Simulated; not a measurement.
Starting geometry of a relaxation of a model of amorphous Hf32La4O70, as a machine-learned potential (CHGNet) left it. It is a model cell: composition and starting density were chosen by hand, and all elements were melted together.

```
CELL_PARAMETERS angstrom
     11.40080     0.00000     0.00000
      0.00000    11.40080     0.00000
      0.00000     0.00000    11.40080
ATOMIC_POSITIONS crystal
  Hf 0.01120 0.75657 0.30316
  Hf 0.69333 0.08051 0.07124
  Hf 0.75784 0.32726 0.84442
  Hf 0.85182 0.10311 0.61654
  Hf 0.46092 0.34152 0.48764
  Hf 0.30491 0.73130 0.20240
  Hf 0.43140 0.22462 0.04952
  Hf 0.61093 0.58361 0.66617
  Hf 0.78942 0.83498 0.82007
  Hf 0.13327 0.18797 0.18775
  Hf 0.01333 0.28402 0.42914
  Hf 0.13722 0.00631 0.51726
  Hf 0.26049 0.52683 0.71849
  Hf 0.93237 0.07406 0.90626
  Hf 0.52384 0.63067 0.35302
  Hf 0.80047 0.58225 0.36309
  Hf 0.45910 0.62948 0.93277
  Hf 0.60653 0.42623 0.10567
  Hf 0.50170 0.06799 0.56659
  Hf 0.15858 0.93957 0.06760
  Hf 0.37589 0.79727 0.54437
  Hf 0.02110 0.69923 0.89786
  Hf 0.05039 0.69235 0.59521
  Hf 0.74551 0.37715 0.55640
  Hf 0.01520 0.36342 0.74040
  Hf 0.48166 0.94905 0.86903
  Hf 0.75637 0.26917 0.28944
  Hf 0.21032 0.88135 0.78229
  Hf 0.91868 0.01756 0.32237
  Hf 0.29720 0.18755 0.74420
  Hf 0.24694 0.54104 0.42206
  Hf 0.24969 0.48981 0.05867
  La 0.69250 0.77463 0.12469
  La 0.96174 0.43994 0.10561
  La 0.44724 0.01165 0.27926
  La 0.71745 0.83833 0.51614
  O  0.50980 0.79184 0.94867
  O  0.80209 0.96117 0.98626
  O  0.42485 0.47982 0.37363
  O  0.24170 0.56065 0.22986
  O  0.13776 0.15937 0.36721
  O  0.63968 0.92448 0.81097
  O  0.90275 0.69817 0.46972
  O  0.68495 0.72388 0.34377
  O  0.94173 0.72953 0.74039
  O  0.28892 0.94122 0.93162
  O  0.60221 0.58002 0.02149
  O  0.70374 0.73085 0.70147
  O  0.44237 0.06202 0.73585
  O  0.61799 0.34677 0.94391
  O  0.84707 0.40685 0.38499
  O  0.85235 0.18128 0.42153
  O  0.73244 0.46779 0.73482
  O  0.30715 0.96299 0.49097
  O  0.84666 0.72873 0.95490
  O  0.18807 0.33642 0.74109
  O  0.59520 0.22899 0.16097
  O  0.46921 0.15972 0.41587
  O  0.51616 0.90916 0.47919
  O  0.52060 0.68282 0.53126
  O  0.56406 0.41289 0.60326
  O  0.17597 0.70537 0.80134
  O  0.19405 0.04982 0.70776
  O  0.52856 0.07870 0.98674
  O  0.06468 0.87312 0.92358
  O  0.11152 0.66339 0.41743
  O  0.30194 0.91021 0.17762
  O  0.71728 0.55113 0.51752
  O  0.46003 0.59805 0.75787
  O  0.06241 0.91167 0.38978
  O  0.91893 0.61340 0.23253
  O  0.80247 0.18352 0.95702
  O  0.32612 0.66020 0.04405
  O  0.74713 0.24273 0.68500
  O  0.31619 0.15803 0.16244
  O  0.07932 0.53272 0.68417
  O  0.87655 0.98127 0.75321
  O  0.93068 0.35680 0.58822
  O  0.91709 0.40439 0.88505
  O  0.34724 0.22452 0.90334
  O  0.25125 0.66224 0.58645
  O  0.39483 0.22868 0.60805
  O  0.11927 0.78390 0.16261
  O  0.32283 0.45220 0.56947
  O  0.34743 0.71082 0.38082
  O  0.79846 0.10860 0.21459
  O  0.13000 0.41264 0.41888
  O  0.86880 0.96872 0.49336
  O  0.86807 0.86300 0.25967
  O  0.08843 0.56724 0.00021
  O  0.64178 0.52052 0.26553
  O  0.37098 0.84458 0.71792
  O  0.08033 0.10168 0.00144
  O  0.64207 0.30911 0.42235
  O  0.02415 0.13979 0.55673
  O  0.15402 0.34634 0.09792
  O  0.31047 0.49961 0.89028
  O  0.05453 0.02618 0.19408
  O  0.98312 0.27640 0.24491
  O  0.95628 0.19527 0.77736
  O  0.67263 0.05310 0.58068
  O  0.48750 0.72573 0.20916
  O  0.11068 0.85843 0.61987
  O  0.61526 0.95361 0.17115
  O  0.77480 0.37580 0.14477
  O  0.42263 0.40138 0.09202
```

Level of theory: PBE, scalar-relativistic without spin-orbit coupling (plane waves to 420 eV, PAW). Sampling: the zone centre alone; Fermi-Dirac width 0.02 eV; no spin polarisation. The cell may change its volume and shape.

Cut-offs for bonds: Hf-Hf 3.34 Å, Hf-La 3.65 Å, Hf-O 2.64 Å, La-La 3.96 Å, La-O 3.00 Å, O-O 1.58 Å. Two cations that share two anions don't count as bonded, nor two that share one unless they lie closer than Hf-Hf 3.25 Å, Hf-La 3.55 Å, La-La 3.85 Å.

Problem. What does the relaxation do?

Solution. The energy falls by 15 meV/atom in 21 steps, and the largest force component goes from 0.38 to 0.030 eV/Å. The calculation finished and met its thresholds. The volume changes by -2.4 %, to 1446.0 Å³ (the energy change holds a step of up to some meV/atom where a fresh plane-wave basis is taken at the new cell). Stress components of up to 0.0 GPa stay. Mean coordination at one set of cut-offs (metal atoms count anions alone where O, N, F or Cl are present): Hf 5.94 to 6.03, La 6.75 to 6.75, O 3.10 to 3.14.

Problem. Which 12 atoms move most, and how (Å, apart from the cell's own change and a common shift)?

Solution. 
```csv
atom,dx,dy,dz
O42,0.27,0.12,0.81
O52,-0.49,0.51,0.49
O99,-0.21,-0.63,0.36
O38,0.68,-0.05,-0.03
Hf2,0.20,-0.50,-0.33
O88,-0.37,0.30,-0.36
O103,0.50,-0.11,-0.24
O41,0.41,0.05,0.33
O93,0.22,-0.17,-0.39
Hf10,0.26,0.07,0.39
O104,0.20,-0.38,-0.21
O57,-0.18,0.31,0.29
```
